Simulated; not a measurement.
## Step by step: formation energy of SiC (2H, wurtzite, P6₃mc) from the elements

We look at the formation energy of SiC (2H, wurtzite, P6₃mc) from the elements. Reaction: C (graphite) + Si (diamond) → SiC (2H, wurtzite). Negative: the products are lower in energy. The value is per atom of the solid.

SiC (2H, wurtzite, P6₃mc), 4 atoms in the cell, strained: lattice held at the given values. Conventional cell: a = b = 3.0735 Å, c = 5.0453 Å, α = β = 90.00°, γ = 120.00°.

Setting: static, neutral cells (PAW) whose structures rest at the PBE+D3(BJ) level. The program runs with its default PAW set. Other levels take these structures. The lattices are those relaxed with PBE+D3(BJ) or held as stated, so at other levels the solids can be strained, which adds to the spread.

Total energies of the cells in eV, at zero smearing width. They compare only within one column; the weights balance every element.

```
cell                atoms  weight   PBE+D3(BJ)         RPBE
------------------  -----  ------  -----------  -----------
SiC (2H, wurtzite)      4      +2  -1775.50615  -1782.92360
C (graphite)            4      −1  -1004.33912  -1008.87576
Si (diamond)            2      −2  -1272.24291  -1277.78502
```

PBE+D3(BJ): 2 × (-1775.50615) − (-1004.33912) − 2 × (-1272.24291) = -2.187 eV; dividing by 8 atoms gives -0.27 eV/atom.

RPBE: 2 × (-1782.92360) − (-1008.87576) − 2 × (-1277.78502) = -1.401 eV; dividing by 8 atoms gives -0.18 eV/atom.

What follows from the PBE+D3(BJ) value: A formula unit of SiC has 2 atoms, so it forms with -0.2734 × 2 = -0.547 eV, or -52.8 kJ/mol at 96.485 kJ/mol per eV.
